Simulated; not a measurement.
## Step by step: formation energy of Si7C (P-43m) from the elements

Consider the formation energy of Si7C (P-43m) from the elements. Reaction: C (graphite) + 7 Si (diamond) → Si7C (P-43m). Negative: the products are lower in energy. The value is per atom of the solid.

Si7C (P-43m), 8 atoms in the cell; this is a hypothetical ordered cell, made from the conventional cell of diamond-type silicon by replacing one of its eight atoms with carbon and relaxing it. Conventional cell: a = b = c = 5.1481 Å, α = β = γ = 90.00°.

Method: PAW, neutral cells at 0 K with nuclei at rest, on structures from PBE+D3(BJ). The program runs with its default PAW set. Other levels take these structures, unless marked own geometry. The lattices are those relaxed with PBE+D3(BJ), so at other levels the solids can be strained, which adds to the spread. A dispersion term (D3(BJ), or D4 for r2SCAN) was computed beside these levels and is taken off wherever the name lacks it.

Total energies of the cells in eV, at zero smearing width. They compare only within one column; the weights balance every element.

```json
[
 {"cell": "Si7C (P-43m)", "atoms": "8", "weight": "+4", "PBE": "-4700.06803", "r2SCAN+D4 (own geometry)": "-4724.61682"},
 {"cell": "C (graphite)", "atoms": "4", "weight": "−1", "PBE": "-1003.71719", "r2SCAN+D4 (own geometry)": "-1006.97076"},
 {"cell": "Si (diamond)", "atoms": "2", "weight": "−14", "PBE": "-1271.61126", "r2SCAN+D4 (own geometry)": "-1278.37052"}
]
```

PBE: 4 × (-4700.06803) − (-1003.71719) − 14 × (-1271.61126) = 6.003 eV; dividing by 32 atoms gives 0.19 eV/atom.

r2SCAN+D4 (own geometry): 4 × (-4724.61682) − (-1006.97076) − 14 × (-1278.37052) = 5.691 eV; dividing by 32 atoms gives 0.18 eV/atom.

What follows from the PBE value: A formula unit of Si7C has 8 atoms, so it forms with 0.1876 × 8 = 1.501 eV, or 144.8 kJ/mol at 96.485 kJ/mol per eV.
